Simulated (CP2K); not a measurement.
Band structure of WSi2 (P1, 3 atoms in the cell).

```
CELL_PARAMETERS angstrom
      4.52540     0.00000     0.00000
      2.24846     3.92730     0.00000
     -3.38693    -1.96365     2.26981
ATOMIC_POSITIONS crystal
  Si 0.66474 0.66077 0.99957
  Si 0.32434 0.33524 0.97244
  W  0.01092 0.00399 0.02799
```

Level of theory: PBE, GPW, DZVP-MOLOPT-SR-GTH basis, GTH-PBE potentials (GTH_POTENTIALS) run with CP2K 2026.2.

Settings: CUTOFF = 500 Ry; REL_CUTOFF = 60 Ry; SMEAR/METHOD = GAUSSIAN; SIGMA = 0.136 eV; KPOINTS/SCHEME = MONKHORST-PACK 7 7 9; XC_FUNCTIONAL = PBE; Si/BASIS_SET = DZVP-MOLOPT-SR-GTH-q4; Si/POTENTIAL = GTH-PBE-q4; W/BASIS_SET = DZVP-MOLOPT-SR-GTH-q14; W/POTENTIAL = GTH-PBE-q14; METHOD = GPW; EPS_DEFAULT = 1e-11; EXTRAPOLATION = USE_GUESS; NGRIDS = 5.

The starting cell has typed, rounded lattice constants, without a prior relaxation at this level. Its atoms were displaced at random from the sites of space group no. 139. Spin-orbit coupling is off. Spin polarisation is off. Values carry the incompleteness of an atom-centred basis.

Levels in eV from the Fermi level, bands 8 to 13:
```csv
point,8,9,10,11,12,13
Γ,-3.47,-2.70,-2.64,0.47,2.72,2.84
X,-5.36,-4.75,-3.26,-2.01,2.90,3.02
Y,-4.96,-3.93,-3.12,-2.53,2.10,2.21
S,-3.12,-2.86,-2.40,-0.26,1.89,2.45
Z,-2.35,-0.85,-0.72,-0.37,-0.32,0.76
S1,-3.12,-2.86,-2.40,-0.26,1.89,2.45
N,-4.85,-3.03,-2.65,-0.37,2.76,3.28
P,-6.28,-2.92,-2.56,-2.54,0.21,3.02
Y1,-4.94,-3.95,-3.13,-2.54,2.10,2.23
```

Bands cross the Fermi level along this path, so the cell is metallic at this level.

Higher empty bands are left out: an atom-centred basis made for the valence describes them poorly.
